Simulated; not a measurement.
A structure of antimonene on antimonene on antimonene on antimonene on antimonene (facing Sb atop Sb, which symmetry holds and which is mostly a maximum against sliding; antimonene a predicted or substrate-bound sheet, here free) off equilibrium:

```
CELL_PARAMETERS angstrom
      4.06908     0.00000     0.00000
     -2.03454     3.52392     0.00000
      0.00000     0.00000    39.60000
ATOMIC_POSITIONS crystal
  Sb 0.33333 0.66667 0.22727
  Sb 0.66667 0.33333 0.26869
  Sb 0.66667 0.33333 0.35328
  Sb 0.00000 0.00000 0.39470
  Sb 0.00000 0.00000 0.47929
  Sb 0.33333 0.66667 0.52071
  Sb 0.33333 0.66667 0.60530
  Sb 0.66667 0.33333 0.64672
  Sb 0.66667 0.33333 0.73131
  Sb 0.00000 0.00000 0.77273
```

Computed with PBE+D3(BJ) (plane waves to 420 eV, PAW). Spin–orbit coupling is left out. Its k-point mesh 9×9×1, Fermi–Dirac width 0.01 eV. A dipole correction is on.

Question: What forces act on the atoms (eV/Å, in the order given)?

Answer: 
| atom | Fx | Fy | Fz |
|---|---|---|---|
| Sb1 | 0.000 | 0.000 | -0.167 |
| Sb2 | 0.000 | 0.000 | -0.132 |
| Sb3 | 0.000 | 0.000 | 0.075 |
| Sb4 | 0.000 | 0.000 | 0.100 |
| Sb5 | 0.000 | 0.000 | -0.058 |
| Sb6 | 0.000 | 0.000 | 0.058 |
| Sb7 | 0.000 | 0.000 | -0.100 |
| Sb8 | 0.000 | 0.000 | -0.075 |
| Sb9 | 0.000 | 0.000 | 0.132 |
| Sb10 | 0.000 | 0.000 | 0.167 |
